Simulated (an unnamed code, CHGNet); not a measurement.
For CaHCl (P4/nmm, No. 129, 6 atoms in the cell; start mp-23859), the machine-learned potential CHGNet-r²SCAN (trained on r²SCAN data) gives:

| Item | Value |
|---|---|
| lattice parameter a | 3.702 Å |
| lattice parameter c | 8.251 Å |

Question: What does PBEsol (unnamed code, PAW) give for the same quantities?

Answer: 
- lattice constant a: 3.774 Å (grows by 1.9 %)
- lattice parameter c: 6.754 Å (shrinks by 18 %)

Changes are worked out from the printed values.

Unless a cell is named, each level is at its own relaxed cell (CHGNet-r²SCAN 18.84, PBEsol 16.03 Å³/atom).

Caveats: the cell has another shape than the first-principles one, perhaps another minimum in the same group (CHGNet-r²SCAN); the relaxation could not lower the start's symmetry, so the cell can be a saddle point above a distorted one (CHGNet-r²SCAN, PBEsol). The unnamed code's density-functional and Hartree–Fock values are scalar-relativistic unless marked +SOC, with PAW data made under PBE.

A start named mp-… is a Materials Project structure, which need not be a measured phase.
